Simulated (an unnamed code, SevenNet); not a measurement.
# How the equilibrium lattice constant a of 1T (CdI2-type) MgBr₂ moves with the method

No measured value is used here.

| level (code) | value (Å) |
|---|---|
| SevenNet-0 | 3.892 |
| SevenNet-l3i5 | 3.883 |
| LDA (unnamed code) | ? |
| PBE (unnamed code) | 3.883 |
| PBEsol (unnamed code) | 3.818 |
| PBE-D3(BJ) (unnamed code) | 3.820 |
| PBE-D4 (unnamed code) | 3.829 |
| rVV10 (unnamed code) | ? |
| r²SCAN (unnamed code) | 3.852 |
| r²SCAN-D4 (unnamed code) | ? |
| r²SCAN+rVV10 (unnamed code) | 3.828 |
| HSE06 (unnamed code) | 3.854 |

Q: What belongs in the gaps?

A: 
- LDA (unnamed code), value (Å): 3.764
- rVV10 (unnamed code), value (Å): 3.870
- r²SCAN-D4 (unnamed code), value (Å): 3.835

SevenNet-0, SevenNet-l3i5: both are trained on PBE data without a dispersion term and keep the same 1T structure, with widely spaced layers as in PBE. LDA: LDA has no dispersion term either, though it tends to give short spacings of layers, chains or molecules. PBE, PBEsol, r²SCAN, HSE06: the cell comes from a level without a dispersion term, which matters for the spacing of layers, chains or molecules. K meshes differ between the levels. The unnamed code's density-functional and Hartree–Fock values are scalar-relativistic unless marked +SOC, with PAW data made under PBE.

Machine-learned potentials (SevenNet-0, SevenNet-l3i5) are trained on DFT data: a solid inside that data is no test of them.
